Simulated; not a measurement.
Structures of equal composition on the (111) surface of fcc Au: a pseudomorphic layer of Re in the host's stacking; a pseudomorphic layer of Re in the other hollow. The slabs share one bottom face, and each structure is named by its start. These are constructed structures in small cells; real faces may alloy, dewet or reconstruct in larger ones, and not all known structures of the face are among them. Slabs of six Au layers with the Re layer on top, Fermi-Dirac smearing of 0.1 eV. Bottom of the slabs: a bare face, its two planes held. Relaxed from the named starts with such symmetry as they have, on meshes of like density; energies extrapolated to zero smearing; no spin-orbit coupling, no U. Spin-polarised runs, if any, are marked in brackets, and their order is one that fits the cell; the others ran without spin.

Computed with PBE (plane waves to 420 eV, PAW).

**Question.** Put the candidates in order of energy per 1x1 cell, lowest first, for PBE.

**Answer.** a pseudomorphic layer of Re in the host's stacking (0.000 eV), a pseudomorphic layer of Re in the other hollow (0.031 eV)
